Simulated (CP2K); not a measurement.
Band structure of SiSe₂ (Ibam, 6 atoms in the cell).

```
CELL_PARAMETERS angstrom
      6.55206     0.00000     0.00000
     -3.86863     5.28802     0.00000
      0.39771    -3.52669     5.50761
ATOMIC_POSITIONS crystal
  Si 0.75000 0.75000 0.00000
  Si 0.25000 0.25000 0.00000
  Se 0.37364 0.68927 0.06291
  Se 0.62636 0.31073 0.93709
  Se 0.12636 0.18927 0.31563
  Se 0.87364 0.81073 0.68437
```

Method: PBE, GPW, DZVP-MOLOPT-SR-GTH basis, GTH-PBE potentials (GTH_POTENTIALS) (CP2K).

Settings: CUTOFF = 400 Ry; REL_CUTOFF = 50 Ry; KPOINTS/SCHEME = MONKHORST-PACK 3 3 3; XC_FUNCTIONAL = PBE; Si/BASIS_SET = DZVP-MOLOPT-SR-GTH; Si/POTENTIAL = GTH-PBE-q4; Se/BASIS_SET = DZVP-MOLOPT-SR-GTH; Se/POTENTIAL = GTH-PBE-q6; METHOD = GPW; EPS_DEFAULT = 1e-11; EXTRAPOLATION = USE_GUESS; NGRIDS = 4; SCF_GUESS = ATOMIC; EPS_SCF = 1e-06.

The starting cell comes from a database of computed structures (which also holds hypothetical and non-ambient phases and stackings), without a prior relaxation at this level. Its lattice was rescaled by a random factor within 2.5 % of one. Values carry the incompleteness of an atom-centred basis.

Q: Predict the gap along the standard path and the places of the band edges.

A: The gap along the path is 1.81 eV, direct at Z to within 0.01 eV.

Levels in eV from the top of the valence band on the SCF mesh, bands 13 to 17:
```json
[
 {"point": "Γ", "13": "-1.40", "14": "-0.86", "15": "-0.63", "16": "-0.40", "17": "3.34"},
 {"point": "X", "13": "-1.56", "14": "-1.00", "15": "-0.94", "16": "-0.38", "17": "2.07"},
 {"point": "L", "13": "-1.42", "14": "-1.07", "15": "-0.91", "16": "-0.34", "17": "2.26"},
 {"point": "T", "13": "-0.79", "14": "-0.79", "15": "-0.76", "16": "-0.76", "17": "2.41"},
 {"point": "W", "13": "-0.84", "14": "-0.84", "15": "-0.75", "16": "-0.75", "17": "2.49"},
 {"point": "R", "13": "-1.10", "14": "-1.10", "15": "-0.61", "16": "-0.61", "17": "2.48"},
 {"point": "X1", "13": "-1.56", "14": "-1.00", "15": "-0.94", "16": "-0.38", "17": "2.07"},
 {"point": "Z", "13": "-2.05", "14": "-1.91", "15": "-1.54", "16": "0.00", "17": "1.82"},
 {"point": "Y", "13": "-1.96", "14": "-1.85", "15": "-1.22", "16": "0.01", "17": "2.07"},
 {"point": "S", "13": "-1.84", "14": "-1.37", "15": "-0.85", "16": "-0.07", "17": "2.69"}
]
```

Higher empty bands are left out: an atom-centred basis made for the valence describes them poorly.
